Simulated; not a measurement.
The parent structure is Ni₂P (space group P-62m, No. 189; non-magnetic).

```
Ni2P
1.0
    5.80475     0.00000     0.00000
   -2.90238     5.02706     0.00000
    0.00000     0.00000     3.31843
Ni P
6 3
Direct
  0.60033   0.00000   0.50000
  0.39967   0.39967   0.50000
  0.00000   0.60033   0.50000
  0.74060   0.74060   0.00000
  0.00000   0.25940   0.00000
  0.25940   0.00000   0.00000
  0.33333   0.66667   0.00000
  0.66667   0.33333   0.00000
  0.00000   0.00000   0.50000
```

Calculations: PBEsol (PAW; 420 eV plane waves; no spin-orbit coupling).

For the base:

```
Quantity           Result
---------------  --------
Volume per atom  10.76 Å³
c/a ratio           0.572
```

Modification: every P is replaced by Sb, then cell and atoms are relaxed.

Tabulated Pauling electronegativity and covalent radius: P 2.19, 1.07 Å; Sb 2.05, 1.39 Å.

Predict the new volume per atom and c/a ratio.

The volume per atom goes up by 3.63 Å³ (10.76 Å³ → 14.39 Å³); the c/a ratio increases by 0.027 (0.572 → 0.599).

Stability against distortions was not tested. As relaxed here, Ni2Sb is a hypothetical phase, not in the database extracts checked. Starting moments died away, wholly or in part, for P → Sb and the base; another magnetic solution may exist. All final runs are without spin polarisation. An odd electron count without spin: Ni2Sb and Ni2P.
